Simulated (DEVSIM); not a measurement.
DEVSIM, 1D drift-diffusion, Boltzmann statistics, complete ionisation; no tunnelling, impact ionisation, image-force lowering or self-heating. Metal contacts follow the ideal Schottky-Mott rule: no Fermi-level pinning, no interface dipoles.

Structure: Schottky contact on n-type InP, at 300 K.

```csv
layer (left to right),material,thickness (μm),Nd (cm⁻³),τn (s),τp (s)
1,InP,1.30,7.8e16,3.1e-8,3.1e-8
```

Left contact: Schottky, work function 5.23 eV, emission velocity 1.2e7 cm/s. Right contact: ohmic. Voltage is applied to the left contact. Recombination: SRH at mid-gap, radiative. Mobility is constant in doping. Where it depends on doping, it is μmin + (μ − μmin)/(1 + (N/Nref)^α).

This is a model device: material constants are rounded textbook-type values typed into the input, and sizes, dopings and lifetimes were drawn at random. Values at 300 K; Nc and Nv go as T^1.5, mobilities as T to minus their exponent, the gap by Varshni's rule with the affinity fixed. The table also holds parameters that only a changed run uses.

```tsv
parameter	InP
gap (eV)	1.344
affinity (eV)	4.38
permittivity	12.5
Nc (cm⁻³)	5.7e17
Nv (cm⁻³)	1.1e19
μn (cm²/Vs)	5200
μp (cm²/Vs)	170
μn,min	400
μp,min	10
Nref,n	3e17
Nref,p	4.9e17
αn	0.47
αp	0.62
T exponent of μn	2
T exponent of μp	2
B (cm³/s)	1.2e-10
Cn (cm⁶/s)	9e-31
Cp (cm⁶/s)	9e-31
Varshni α (eV/K)	0.000363
Varshni β (K)	162
```

One input was changed, with this effect: dark forward voltage at 100 A/cm² 0.611 → 0.656 V; potential step across the device at zero bias 0.799 → 0.813 V; dark forward voltage at 1 A/cm² 0.491 → 0.557 V.

Problem. Which change was it?
A) doping-dependent mobility in place of the constant one
B) minority lifetime in layer 1 3.1e-08 → 9.3e-08 s
C) thickness of layer 1 1.3 → 0.78 μm
D) Auger recombination switched on
E) temperature 300 → 250 K

Solution. E, temperature 300 → 250 K
